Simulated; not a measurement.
A bare Ti wire along [11-20], 9 atoms a period, relaxed period 2.935 Å, atoms relaxed at each strain.

```
strain  energy (meV a period)  axial force (nN)
------  ---------------------  ----------------
-0.015                  +14.4             -1.07
+0.015                  +13.1             +0.93
```

Level of theory: PBE (plane waves to 420 eV, PAW). Mesh 1×1×22. No spin polarisation, so a magnetic state wasn't tested. Periodic along z alone, with about 11 Å of vacuum beside it. An idealised model, cut from the bulk lattice. It keeps the symmetry and period of its start, so it need not be a minimum against all distortions. Buckling under compression is shut out by symmetry and the short period. Energies are free energies at a Fermi–Dirac width of 0.05 eV, from the unstrained cell.

Largest distance between nuclei across the axis 6.2 Å.

Problem. Work out the axial stiffness dF/dε in two ways, and what it means for a modulus.

Solution. From the forces: (+0.93 − (-1.07))/0.030 = 66.7 nN. From the energies: (E₊ + E₋)/(ε² c) = 0.0275 eV/(0.015² × 2.935 Å) = 41.64 eV/Å = 66.7 nN. The two agree to within 1 %. A modulus needs an area, which is a convention at this size: a disc as wide as the nuclei (6.2 Å) gives 221 GPa, one 2.5 Å wider 112 GPa.
